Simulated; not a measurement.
**Ga2O3: band gap against strain**

Ga2O3 (corundum, R-3c, 9.707 Å³/atom at rest, c along z) under a strain ε along a direction in the basal plane (axis x), the other axes held. PBEsol in a plane-wave DFT program (PAW, default set), 420 eV, 8×8×8 Γ-centred mesh, Fermi-Dirac smearing 0.05 eV; ions are relaxed within the symmetry of each cell. Gaps are the smallest over the k-mesh and a band path, without spin-orbit coupling; in all rows the valence edge lies at about 0.5 Å⁻¹ from Γ and the conduction edge at Γ.

Here s stands for strain and Eg for gap.

| strain (%) | gap (eV) |
|---|---|
| 0.00 | 2.70 |
| 0.75 | 2.61 |
| 1.50 | 2.52 |
| 2.25 | 2.43 |
| 3.00 | ? |

The 4 complete rows are fitted with a straight line, Eg against s. Means: s 1.1250, Eg 2.565. About the means, the sum of products is -0.33750 and the sum of squares of s is 2.8125; the slope is their ratio. Least squares gives Eg = 2.700 - 0.1200·s. Residuals (row less fit): 0.000, 0.000, 0.000, 0.000; standard error 0.000 (degrees of freedom: 2). Over these rows the gap moves by -12 ± 0.2 eV per unit strain.

Predict the withheld Eg at s = 3.00 from the fit, and compare with the calculation.

Eg = 2.700 - 0.1200 × 3.00 = 2.340 eV. The calculation gives 2.34 eV, which the fit meets to the printed digits. The row lies outside the fitted rows, so this is an extrapolation. The fitted rows scatter only by rounding.

Ga2O3 is here the metastable α form; monoclinic β is stable. Rows are the converged runs of the series near zero and its far end; series whose fitted rows scatter by over a few per cent of the range, as at a crossing or softening among them, aren't shown in this form. Most that stay on the fit to the last digits aren't either.
